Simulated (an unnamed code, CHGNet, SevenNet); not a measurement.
## Tetragonal perovskite PbTiO3, elastic constant C66

Reference value: 104 GPa (measured, room temperature, not corrected to a static lattice; as tabulated in arXiv:0803.1729).

### Question
What do CHGNet 0.3.0, SevenNet-0, SevenNet-l3i5, LDA, PBE, PBEsol, r²SCAN, HSE06, PBE0 give, and how far is each from the reference?

### Answer

| level (code) | value (GPa) | cell (Å³/atom) | difference (%) |
|---|---|---|---|
| CHGNet 0.3.0 | 59.0 | 14.49 | -43 |
| SevenNet-0 | 79.3 | 14.26 | -24 |
| SevenNet-l3i5 | 78.0 | 14.14 | -25 |
| LDA (unnamed code) | 105 | 12.05 | +1.0 |
| PBE (unnamed code) | 86.7 | 14.10 | -16.6 |
| PBEsol (unnamed code) | 99.4 | 12.71 | -4.4 |
| r²SCAN (unnamed code) | 103 | 13.25 | -1.0 |
| HSE06 (unnamed code) | 101 | 13.59 | -2.9 |
| PBE0 (unnamed code) | 103 | 13.54 | -1.0 |

The reference is not for a static lattice or low temperature, so close values are not ranked against it.

The measured value isn't corrected to a static lattice, so vibrations enter the comparison.  Density-functional levels without +SOC have no spin–orbit coupling. The c axis depends strongly on the level: 4.05 Å in LDA, 4.27 Å in PBEsol and 4.78 Å in PBE. The learned potentials, trained on PBE and PBE+U data, have a long c axis like PBE's: 4.79 Å (SevenNet-l3i5), 4.84 Å (SevenNet-0) and 5.01 Å (CHGNet 0.3.0). Each level is taken at its own relaxed cell. Cutoffs differ between the levels. The unnamed code's density-functional and Hartree–Fock values are scalar-relativistic unless marked +SOC, with PAW data made under PBE.

Machine-learned potentials (CHGNet 0.3.0, SevenNet-0, SevenNet-l3i5) are trained on DFT data: a solid inside that data is no test of them.

Differences are worked out from the printed values.

The unnamed code is a quantum-chemistry and plane-wave program.
